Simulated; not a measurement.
Results of r²SCAN0 (PAW) for TlF (Pbcm, No. 57).

Run with plane-wave cutoff 520 eV, 6×4×4 k mesh (along the axes of the cell as run), Fermi–Dirac smearing 0.01 eV, scalar-relativistic PAW data made under PBE.

Cell (measured lattice):

```cif
data_F4Tl4
_chemical_formula_sum 'Tl4 F4'
_space_group_name_H-M_alt 'Pbcm'
_space_group_IT_number 57
_space_group_name_Hall '-P 2c 2b'
_cell_length_a 6.09556
_cell_length_b 5.48860
_cell_length_c 5.18300
_cell_angle_alpha 90.000
_cell_angle_beta 90.000
_cell_angle_gamma 90.000
loop_
_atom_site_label
_atom_site_type_symbol
_atom_site_symmetry_multiplicity
_atom_site_Wyckoff_symbol
_atom_site_fract_x
_atom_site_fract_y
_atom_site_fract_z
_atom_site_occupancy
Tl1 Tl 4 d 0.25500 0.00960 0.25000 1
F1 F 4 d 0.14070 0.56280 0.25000 1
```

Q: Predict the band gap, smallest direct gap on the k points sampled and Γ–Γ gap.

A: 
* **band gap**: 4.77 eV
* **smallest direct gap on the k points sampled**: 4.95 eV
* **Γ–Γ gap**: 6.33 eV

Note: cell and atoms aren't relaxed at this level (largest force component 0.10 eV/Å, pressure -0.5 GPa).

Spin–orbit coupling is not included; with these elements it can move the gap by several tenths of an eV or more.
